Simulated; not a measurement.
Base system: VN in the rock salt structure (space group Fm-3m, No. 225; a = 4.1169 Å).

The other end (x = 1) is TaN in the rock salt structure (space group Fm-3m, No. 225): 10.77 Å³/atom, gap zero; this end may not be an ambient phase.

The values are results of PBE, no spin-orbit coupling, earlier PAW set, not measurements.

The change: a fraction x = 0.667 of the V sites is given to Ta, ordered in a cell of 6 atoms (starting symmetry Immm) and fully relaxed.

Starting cell:

```xyz
6
Lattice="0.0000 -2.1605 -2.1605 -4.3209 0.0000 0.0000 2.1605 4.3209 -2.1605" Properties=species:S:1:pos:R:3 pbc="T T T"
N      0.0000     0.0000     0.0000
N      0.0000     2.1605    -2.1605
N     -2.1605     0.0000    -2.1605
V     -2.1605     0.0000     0.0000
Ta    -2.1605     2.1605    -2.1605
Ta     0.0000     0.0000    -2.1605
```

Question: What does the calculation give for the mixing energy after the change?

Answer: The mixing energy amounts to -0.03 eV/atom (to 0.01 eV only: unlike meshes or grids).

Question: Estimate the effect on the mean first-shell distances.

Answer: The mean first-shell distances is V–N 2.141 Å (end compound 2.058 Å), Ta–N 2.187 Å (end compound 2.208 Å).

Other magnetic orders, which the real material may have, were not ruled out. These are small ordered cells, not random alloys; other orderings at the same x differ. No phonon test of stability was made. Seeded moments were not kept for the base. The Ta2VN3 result is for a ferromagnetic state with about 1.1 μB on V (1.2 μB per cell); VN and TaN were run without spin polarisation at the end. This is not the structure that TaN has at room temperature and ambient pressure.
